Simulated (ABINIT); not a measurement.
ABINIT 10.0.3, DFT, PBE, plane waves, JTH v2.0 PBE PAW: zinc-blende GaP (Ga4P4), 8 atoms. Basis and mesh were picked for this test and aren't claimed converged.

| Item | Value |
|---|---|
| cell | 7.71, 7.71, 3.85 Å; 60, 60, 60° |
| task | scf |
| ecut | 15 Ha |
| pawecutdg | 30 Ha |
| nband | 40 |
| k mesh (ngkpt) | 6×6×6 |
| shiftk | 0×0×0 |
| nstep | 100 |
| tolvrs | 1e-09 |
| occopt | 1 |
| diemac | 12 |
| prtwf | 0 |
| prtden | 0 |
| paral_kgb | 1 |
| ranks over k-points and spins (np_spkpt) | 32 |
| ranks over bands (npband) | 1 |
| ranks over FFT planes (npfft) | 1 |
| bands a rank in one block (bandpp) | 40 |
| wfoptalg | 114 |
| nline | 4 (default) |
| iscf | 17 (default) |
| npulayit | 7 (default) |
| diemix | 0.7 (default) |
| dielng | 1.07748 (default) |
| kptopt | 1 (default) |
| k-points after symmetry | 52 |
| bands | 40 |
| symmetry operations | 16 |

Machine: one whole node, AMD EPYC (Zen 5), 96 cores on 1 socket, no SMT, 12 L3 cache groups.

Run on 32 ranks, it takes 11 s from launch to exit:

```bash
OMP_NUM_THREADS=1 mpirun -np 32 abinit run.abi
```

From its output:

```
 Symmetries : the unit cell is not primitive
================================================================================
 Values of the parameters that define the memory need of the present run
     intxc =       0    ionmov =       0      iscf =      17    lmnmax =      18
     lnmax =       6     mgfft =      54  mpssoang =       3    mqgrid =    3001
     natom =       8  nloc_mem =       2    nspden =       1   nspinor =       1
    nsppol =       1      nsym =      16    n1xccc =       1    ntypat =       2
    occopt =       1   xclevel =       2
-    mband =          40        mffmem =           1         mkmem =           2
       mpw =        3072          nfft =       78732          nkpt =          52
Pmy_natom=         1
 PAW method is used; the additional fine FFT grid is defined by:
   mgfftf=        72    nfftf =    186624
================================================================================
P This job should need less than                      72.166 Mbytes of memory.
           bandpp          40
-          fftalg         312
           istwfk        2    0    0    1    0    0    0    0    0    0
            ngfft          54      54      27
          ngfftdg          72      72      36
-        np_spkpt          32
        paral_kgb           1
         wfoptalg         114
-   mpi_nproc: 32, omp_nthreads: -1 (-1 if OMP is not activated)
solver: {iscf: 17, nstep: 100, nline: 4, wfoptalg: 114, }
...
-<BEGIN_TIMER mpi_nprocs = 32, omp_nthreads = 1, mpi_rank = 0>
- cpu_time =           11.1, wall_time =           11.1
-
- routine                                    cpu     %          wall   %        number of calls
-                                                                                (-1=no count)
- vtorho(MPI)                               2.716   0.8         2.717   0.8             10
- fourwf%(pot)                              2.103   0.6         2.103   0.6            120
- nonlop(apply)                             1.636   0.5         1.636   0.5            120
- xc:pot/=fourdp                            0.784   0.2         0.784   0.2             11
- pspini                                    0.635   0.2         0.636   0.2              1
- vtowfk(contrib)                           0.311   0.1         0.311   0.1             20
- fourdp                                    0.190   0.1         0.191   0.1            176
- pawdenpot                                 0.135   0.0         0.135   0.0             10
- pawinit                                   0.081   0.0         0.081   0.0              2
- pawmkrho                                  0.073   0.0         0.077   0.0             10
- getghc(/=fourXX,nonlop,fock_XX)           0.038   0.0         0.038   0.0             -1
- ewald                                     0.028   0.0         0.028   0.0              1
- stress                                    0.023   0.0         0.023   0.0              1
- get_dtsets_pspheads                       0.022   0.0         0.022   0.0              1
- abinit(outvars)                           0.018   0.0         0.019   0.0              1
- ewald2 (+vdw_dftd)                        0.016   0.0         0.016   0.0              1
- forces                                    0.013   0.0         0.013   0.0              1
- symrhg(no FFT)                            0.013   0.0         0.013   0.0             10
- abinit(after driver)                      0.011   0.0         0.012   0.0              1
- pawdij/symdij                             0.009   0.0         0.011   0.0             10
- setsym                                    0.007   0.0         0.008   0.0              1
- nhatgrid                                  0.006   0.0         0.006   0.0              2
- vtorho:pawmkrhoij                         0.005   0.0         0.005   0.0             10
- abinit(init,iofn1,herald)                 0.004   0.0         0.004   0.0              1
- newkpt(excl. rwwf   )                     0.004   0.0         0.004   0.0             -1
- prep_bandfft_tabs                         0.003   0.0         0.003   0.0              4
- pawmkrho:symrhoij                         0.003   0.0         0.007   0.0             10
- abinit(chkinp,chkvars)                    0.003   0.0         0.003   0.0              1
- mkffnl                                    0.002   0.0         0.002   0.0              4
- vtowfk(ssdiag)                            0.001   0.0         0.001   0.0             -1
- kpgsph                                    0.001   0.0         0.001   0.0             54
- scfcv-scprqt                              0.001   0.0         0.001   0.0             10
- others (128)                              0.000   0.0         0.000   0.0             -1
-<END_TIMER>
[partitions, summed over ranks]
 Partitioning of scfcv_core
- scfcv_core                              330.310  93.1       330.339  93.1             32
- scfcv_core(before nstep loop)             0.092   0.0         0.092   0.0             32
- scfcv_core(setvtr)                        4.769   1.3         4.769   1.3            320
- scfcv_core(loop, PAW)                     2.462   0.7         2.465   0.7            320
- scfcv_core(vtorho(f))                   283.174  79.8       283.193  79.8            320
- scfcv-scprqt                              0.079   0.0         0.080   0.0            320
- scfcv_core(qui loop)                      0.223   0.1         0.224   0.1            320
- scfcv_core(mix den - newrho)              3.377   1.0         3.378   1.0            288
- scfcv_core(rhotov)                       29.234   8.2        29.236   8.2            288
- scfcv_core(just after scf)                0.153   0.0         0.153   0.0             32
- scfcv_core(afterscfloop)                  6.233   1.8         6.233   1.8             32
- scfcv_core(outscfcv)                      0.484   0.1         0.484   0.1             32
- subtotal                                330.310  93.1       330.339  93.1
 Partitioning of vtorho
- vtorho                                  283.172  79.8       283.191  79.8            320
- vtorho(bef. spin loop)                    0.349   0.1         0.350   0.1            320
- vtorho(bef. kpt  loop)                    1.402   0.4         1.402   0.4            320
- vtowfk                                  217.408  61.3       217.417  61.3            520
- vtorho(MPI)                              59.979  16.9        59.983  16.9            320
- vtorho(mkrho 2)                           3.813   1.1         3.819   1.1            640
- (other)                                   0.102   0.0         0.100   0.0             -1
- subtotal                                283.172  79.8       283.191  79.8
 Partitioning of vtowfk
- vtowfk                                  217.408  61.3       217.417  61.3            520
- vtowfk(2)                               207.057  58.3       207.066  58.3            -32
- prep_nonlop%vtowfk                        3.816   1.1         3.816   1.1            520
- prep_fourwf%vtow                          6.395   1.8         6.395   1.8            520
- vtowfk(3)                                 0.137   0.0         0.138   0.0            -32
- subtotal                                217.408  61.3       217.417  61.3
 Partitioning of getghc
- getghc                                  128.649  36.3       128.657  36.2           3120
- fourwf%getghc                            71.895  20.3        71.901  20.3           3120
- nonlop%getghc                            55.882  15.7        55.887  15.7           3120
- getghc(/=fourXX,nonlop,fock_XX)           0.873   0.2         0.870   0.2            -32
- subtotal                                128.649  36.3       128.657  36.2
```

Wall times, medians of two to five repeats, each run alone on the node (launch to exit). Processes are pinned to neighbouring cores unless said otherwise. Build: conda-forge: MPICH, OpenBLAS, FFTW3, no OpenMP, no ScaLAPACK. Other compilers and libraries give other times. Scratch files lie in a memory file system.

**Question.** Read the timing block: which change would cut the largest part, on the same cores and with the result kept within 1.0 meV/atom in energy, 0.050 GPa in pressure?

**Answer.** The largest part is solving the bands at each k-point (vtowfk), 60 % of the time from launch to exit. One change that relieves it (others may too): going from tolvrs = 1e-09 to tolvrs = 1e-06, the fastest of the measured ones that keep the result: 11 s to 8.7 s (1.3× as fast). The largest move is in solving the bands at each k-point (vtowfk): 6.8 s to 5.1 s. Most of it follows the count of iterations, 10 against 7. These two results differ by: energy under 0.001 meV/atom, pressure 0.0039 GPa. Others tried: tolvrs = 1e-08 (10 s); tolvrs = not set, tolrff = 0.02 (12 s); tolvrs = 1e-11 (12 s); tolvrs = not set, toldfe = 1e-09 (13 s); tolvrs = 1e-14 (15 s).
